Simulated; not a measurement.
# Zr on the 1x1 (110) surface of bcc Mo, one in a 2x2 cell, started at the site 'bridge Mo-Mo (span 2.7 Å)'

Computed with PBE (plane waves to 420 eV, PAW).

Model: 17-atom slab, 6.5 Å thick at the start under the adsorbate (thin: gaps and levels are the slab's own), 6x6x1 mesh, Fermi-Dirac 0.1 eV, dipole correction, 8 atoms held, the rest relaxed; held to the start's symmetry, so lower structures may exist; spin-polarised, no spin-orbit, no U, no dispersion correction. The starting moment vanished. At the end its nearest neighbours are two Mo at 2.54 Å and two at 3.29 Å. In PBE this state lies 0.22 eV over the lowest of the starts that converged ('bridge Mo-Mo (span 3.2 Å)').

adsorption energy against an atom of hcp Zr: 11.1 kcal/mol
work function of the top face: 2.90 eV
change of the work function: -1.69 eV
change of the step from the bottom to the top vacuum level, against the clean slab: -1.64 eV
energy released by relaxation: 2.61 eV
height of the binding atom over the mean of the host atoms within 0.3 Å of the top one: 2.062 Å
magnetic moment of the cell: 0.00 μB
nearest host atoms of the binding atom: Mo at 2.54 Å, Mo at 2.54 Å, Mo at 3.29 Å
largest move of a host atom: 0.13 Å
cost: around 30 core-minutes (rough)

A negative adsorption energy means that the adsorbate is more stable on the surface than in its reference.
